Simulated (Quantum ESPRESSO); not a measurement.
Quantum ESPRESSO run on MoPd₃ (R-3m, 4 atoms in the cell): self-consistent single point.

Level of theory: PBEsol, GBRV 1.5 ultrasoft (PBESOL) pseudopotentials (plane waves; Quantum ESPRESSO).

```
MoPd3
1.0
    1.35233     0.78077     8.85423
   -1.35233     0.78077     8.85423
    0.00000    -1.56154     8.85423
Mo Pd
1 3
Cartesian
  0.00000   0.00000   0.00000
  0.00000   0.00000   6.69221
  0.00000   0.00000  19.87050
  0.00000   0.00000  13.28135
```

Reference input (self-consistent single point, DFT, PBEsol, plane waves, GBRV 1.5 ultrasoft (PBESOL) pseudopotentials): ecutwfc = 40 Ry; ecutrho = 320 Ry; occupations = smearing; smearing = gaussian; degauss = 0.0036749 Ry; potentials = {Mo: mo_pbesol_v1.uspp.F.UPF, Pd: pd_pbesol_v1.4.uspp.F.UPF}; K_POINTS = automatic 9 9 9 0 0 0; conv_thr = 1e-10 Ry. This run's input differs from it in these lines:

```diff
@@ -16,3 +16,3 @@
    smearing = 'gaussian',
-   degauss = 0.0036749,
+   degauss = 0.0147,
 /
```

The program printed (abridged):

```
     Self-consistent Calculation

     iteration #  1     ecut=    40.00 Ry     beta= 0.70

     negative rho (up, down):  2.277E-01 0.000E+00

     total energy              =    -732.03743241 Ry
     estimated scf accuracy    <       5.44551233 Ry

     iteration #  2     ecut=    40.00 Ry     beta= 0.70

     negative rho (up, down):  2.290E-01 0.000E+00

     total energy              =    -725.62675679 Ry
     estimated scf accuracy    <      87.70121829 Ry

     iteration #  3     ecut=    40.00 Ry     beta= 0.70

     negative rho (up, down):  2.325E-01 0.000E+00

     total energy              =    -732.78282794 Ry
     estimated scf accuracy    <      52.45922292 Ry

   [... 9 blocks of this kind left out ...]

     iteration # 13     ecut=    40.00 Ry     beta= 0.70

     negative rho (up, down):  2.331E-01 0.000E+00

     total energy              =    -735.27707816 Ry
     estimated scf accuracy    <          3.1E-09 Ry

     iteration # 14     ecut=    40.00 Ry     beta= 0.70

     negative rho (up, down):  2.331E-01 0.000E+00
     End of self-consistent calculation

     the Fermi energy is    21.1711 ev

!    total energy              =    -735.27707816 Ry
     estimated scf accuracy    <          2.7E-11 Ry
     smearing contrib. (-TS)   =      -0.00494015 Ry
     internal energy E=F+TS    =    -735.27213801 Ry

     convergence has been achieved in  14 iterations

     negative rho (up, down):  2.331E-01 0.000E+00

     Forces acting on atoms (cartesian axes, Ry/au):

     atom    1 type  1   force =     0.00000000    0.00000000    0.00000000
     atom    2 type  2   force =     0.00000000    0.00000000   -0.01040985
     atom    3 type  2   force =     0.00000000    0.00000000    0.01040985
     atom    4 type  2   force =     0.00000000   -0.00000000   -0.00000000

     Total force =     0.014722     Total SCF correction =     0.000003

     negative rho (up, down):  2.331E-01 0.000E+00
          total   stress  (Ry/bohr**3)                   (kbar)     P=      118.15
   0.00078435  -0.00000000   0.00000000          115.38       -0.00        0.00
   0.00000000   0.00078435   0.00000000            0.00      115.38        0.00
  -0.00000000   0.00000000   0.00084077           -0.00        0.00      123.68

   JOB DONE.
```

The run converged in 14 iterations. Against the reference run the free energy drops by 8.7 meV/atom, the pressure stays near 11.81 GPa while the zz stress (positive for compression) goes from 11.62 to 12.37 GPa and the largest force goes from 0.234 to 0.268 eV/Å. Both runs use the same 9×9×9 k-mesh, which is coarse in the plane for a metal with the narrower smearing and wasn't tested for convergence, so the shifts in stress and force may be partly k-point error rather than an effect of smearing alone.

The starting cell comes from a database of computed structures (which also holds hypothetical and non-ambient phases and stackings), without a prior relaxation at this level. Its lattice was rescaled by a random factor within 2.5 % of one. Spin polarisation is off. With a pressure of about 12 GPa the cell is away from its equilibrium volume at this level.

Cost on one core of a shared machine: roughly 10 min.
